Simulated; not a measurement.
A stack in vacuum: 3 layers of WSSe, started at antiparallel, shifted by (1/3,2/3) (WSSe trigonal-prismatic (1H), each layer with its S side down and Se side up; facing S atop Se, which symmetry holds and which is mostly a maximum against sliding).

Levels used, each named beside its values: PBE+D3(BJ) (plane waves to 420 eV, PAW); PBE+D3(BJ) with spin-orbit coupling (plane waves to 420 eV, PAW). Geometries and values that name no level are of the first. Values not marked SOC have no spin–orbit coupling. Its k-point mesh 12×12×1, Fermi–Dirac width 0.01 eV. A dipole correction is on.

Q: Predict its spacing and gap.

A: 
- gap between facing atomic planes = 3.54, 3.54 Å
- step of the vacuum level across the stack (top less bottom) = -2.10 eV
- PBE gap over the mesh and listed points off it = 0.42 eV, indirect (lowest direct gap 0.45 eV)
- valence and conduction edges under the vacuum level of the lower face = 5.77 and 5.35 eV
- PBE+SOC gap at the same geometry = 0.10 eV
